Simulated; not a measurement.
Consider the following.

```yaml
crystal:
  lattice:
    - [0.02001, 2.82880, 2.82880]
    - [2.82880, 0.02001, 2.82880]
    - [2.82880, 2.82880, 0.02001]
  atoms:
    - { symbol: Ga, position: [0.00050, 0.00050, 0.00050] }
    - { symbol: As, position: [0.24950, 0.24950, 0.24950] }
```

These are r2SCAN with spin-orbit coupling, rigid bands (plane waves, PAW) values and carry that method's errors. Condition of this run: biaxial stress in (111) of 1.2 GPa (compression positive) (the target of the relaxation). How the cell was made: cell and atoms relaxed with PBEsol, then loaded as said.

Question: What conductivity effective mass (n e² τ/σ) do dilute holes have at 300 K, taking σ along a cubic axis, and in which direction are they heaviest?

Answer: 0.35 mₑ from σ along any cubic axis. The mass is strongly anisotropic under this stress: holes are heavier along [111] and lighter within the (111) plane.

Question: Predict the electron conductivity mass at 300 K in the same way. Does it depend on direction?

Answer: 0.063 mₑ from σ along any cubic axis. It depends on direction only weakly, and is slightly lighter along [111].

Question: And the band gap?

Answer: 0.95 eV at this level; semilocal functionals usually fall short of the measured gap.

Rigid bands, one relaxation time for all states, no polarons. Geometry: cell and atoms relaxed with PBEsol.
